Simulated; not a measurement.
Take B (space group Cmce, No. 64; a = 2.9379 Å, b = 5.3244 Å, c = 3.2639 Å) as the base.

(Cell as relaxed with PBE. This is a hypothetical dense form at zero pressure, not boron's ordinary icosahedral form, which is a semiconductor.)

Levels (PAW): PBE (420 eV, no spin-orbit coupling); PBEsol (420 eV, no SOC).

Each level relaxes its own structure.

| base | PBE | PBEsol |
|---|---|---|
| volume per atom | 6.38 Å³ | 6.30 Å³ |
| band gap | zero | zero |

Modification: a hydrostatic pressure of 3 GPa.

| quantity | PBE | PBEsol |
|---|---|---|
| volume per atom | 6.31 Å³ | (withheld) |
| band gap | zero | (withheld) |

### Question
Predict the PBEsol column.

### Answer

- volume per atom, PBEsol: 6.24 Å³
- band gap, PBEsol: zero

PBE's volume per atom lies 0.08 Å³ above PBEsol's (1.2 %); the two agree on the band gap. Neither level is exact; PBEsol is the comparison here, not a measurement.

Relaxations can't break the symmetry they start with, and stability was not tested.
